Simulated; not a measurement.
HfN: response to strain

Base system: HfN in the rock salt structure (space group Fm-3m, No. 225; a = 4.5016 Å). Axes: x, y, z lie along the cube axes.

Strains are applied to the cell and any free atomic positions relax; under biaxial strain the out-of-plane vector relaxes too; under stress the whole cell relaxes.

Levels (PAW): PBEsol (420 eV, spin-orbit coupling left out); r2SCAN (500 eV, without spin-orbit coupling).

Pressures by level, all at the geometries relaxed with PBEsol:

| case | PBEsol | r2SCAN |
|---|---|---|
| base | 0.0 GPa | 4.6 GPa |
| biaxial strain −0.52 %, plane normal [111], relaxed out of plane | 1.6 GPa | 6.3 GPa |
| uniaxial strain ε_xx = −2.66 % | 8.6 GPa | 13.7 GPa |
| tensor shear ε_yz = +3.74 % | 0.5 GPa | 5.1 GPa |
| strain tensor (xx, yy, zz, yz, xz, xy) = (+1.17, +1.02, −1.43, +0.21, +1.18, +0.64) % | -1.6 GPa | 2.9 GPa |
| uniaxial stress, 0.5 GPa tension along z | -0.2 GPa | 4.5 GPa |

Single points use the geometry relaxed with PBEsol. Their cutoffs differ, which shifts pressures a little. Without a gap, meshes like the base's 18×18×18 leave anisotropic stresses uncertain by several tenths of a GPa, and small strain energies with them. Beyond what the load breaks, stability against distortions was not tested. All final runs are without spin polarisation. An odd electron count without spin: HfN.
